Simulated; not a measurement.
L1₂ (Cu3Au-type) Pd3Fe, treated with Hartree–Fock (plane waves, PAW).

Excerpt of the program's output:

```
WARN output.stress: scf.exx.energy_threshold = 1e-6 eV is looser than the 4e-8 eV advised for a stress under a hybrid functional (1e-8 eV for each atom of the …
Crystal: 4 atoms, lattice volume = 65.675 Å³
Basis set: ecut = 460 eV, 1419 PW (Γ), exchange–correlation on 60×60×60 points (8 copies of the dense FFT grid, shifted against one another)
Bands: 44, of which v1, the nominal top of the filled ones, is band 35 counted from 1 (34 counted from 0)
Symmetry: 48 space group operations
Space group: Pm-3m (ITA 221), of the structure as read, at distance tolerance 4.0e-5 Å
k-points: 35 of 512
Initial density: superposition of atomic densities (chi_scale 0.1, normalization cell)
Functional: x = pbe(κ = 0.804, μ = 0.2195149727645171), c = none, warm-up for x = 0 pbe(κ = 0.804, μ = 0.2195149727645171) + 1 exact, c = none
spin=Collinear: Kerker preconditioning applied to the charge; magnetization (m = ρ↑ − ρ↓) channel mixes plain (no charge-response kernel on spin).
SCF 1 converged in 27 iterations: F = -25166.459988 eV  dr2 = 8.66e-11
Crystal: 4 atoms, lattice volume = 65.675 Å³
Initial density: handed on by an earlier stage of this run
Functional: x = 0 pbe(κ = 0.804, μ = 0.2195149727645171) + 1 exact, c = none
spin=Collinear: Kerker preconditioning applied to the charge; magnetization (m = ρ↑ − ρ↓) channel mixes plain (no charge-response kernel on spin).
  ...
Crystal: 4 atoms, lattice volume = 65.675 Å³
SCF 12 converged in 7 iterations: F = -25192.890962 eV  dr2 = 9.52e-11
Crystal: 4 atoms, lattice volume = 65.675 Å³
spin=Collinear: Kerker preconditioning applied to the charge; magnetization (m = ρ↑ − ρ↓) channel mixes plain (no charge-response kernel on spin).
SCF 13 converged in 8 iterations: F = -25192.891583 eV  dr2 = 1.96e-11
Crystal: 4 atoms, lattice volume = 65.675 Å³
SCF 14 converged in 6 iterations: F = -25192.893003 eV  dr2 = 2.03e-10
Crystal: 4 atoms, lattice volume = 65.675 Å³
SCF 15 converged in 7 iterations: F = -25192.899739 eV  dr2 = 6.89e-11
Crystal: 4 atoms, lattice volume = 65.675 Å³
Crystal: 4 atoms, lattice volume = 65.675 Å³
Crystal: 4 atoms, lattice volume = 65.675 Å³
SCF 18 converged in 7 iterations: F = -25192.901505 eV  dr2 = 5.03e-11
Crystal: 4 atoms, lattice volume = 65.675 Å³
SCF 19 converged in 3 iterations: F = -25192.901505 eV  dr2 = 1.81e-11
Magnetization: 4.5078 μB (37.2539 up, 32.7461 down)
Free energy (F): -25192.901505 eV
Internal energy: -25192.900822 eV  (E = F + TS)
E sigma→0 (E₀):  -25192.901164 eV
Fermi energy:    17.877361 eV
--- Forces (eV/Å), atoms counted from 1 ---
  atom   1  Fe     0.00000000     0.00000000     0.00000000
  atom   2  Pd     0.00000000    -0.00000000     0.00000000
  atom   3  Pd     0.00000000    -0.00000000     0.00000000
  atom   4  Pd    -0.00000000    -0.00000000    -0.00000000
--- Stress (GPa, compression-positive) ---
        0.383517       0.000000       0.000000
       -0.000000       0.383517       0.000000
        0.000000       0.000000       0.383517
  P = ⅓ Tr σ = 0.3835 GPa (3.835 kbar)
```

Q: Write an input file that could have produced this run (the log leaves some choices open).

A: One answer among several that fit: 
Input:
```yaml
crystal:
  lattice:
    - [4.0345937256, 0.0, 0.0]
    - [0.0, 4.0345937256, 0.0]
    - [0.0, 0.0, 4.0345937256]
  atoms:
    - { symbol: Fe, position: [0.0, 0.0, 0.0], spin: 3.0 }
    - { symbol: Pd, position: [0.0, 0.5, 0.5], spin: 0.0 }
    - { symbol: Pd, position: [0.5, 0.0, 0.5], spin: 0.0 }
    - { symbol: Pd, position: [0.5, 0.5, 0.0], spin: 0.0 }
basis:
  ecutwfc: 460
  ecutrho_ratio: 4
  xc_grid: 2
kpoints:
  mp_grid: { grid: [8, 8, 8] }
hamiltonian:
  xc: hf
  dispersion: none
  pseudopotentials: { kind: paw }
scf:
  occupations: { method: fermi_dirac, width: 0.05 }
  convergence: { dr2_threshold: 0.0000000004 }
output:
  forces: true
  stress: true
  eigenvalues: true
magnetization:
  spin_polarized: true
```

The cell is one volume of an energy–volume scan, off the minimum.

The PAW data were made under PBE.

Note: the cell is over a tenth larger than the published one: the level's own overestimate first of all, though another phase or state, or a fault of the published cell, is possible.

Cost on a shared machine: around 24 core-minutes (rough).
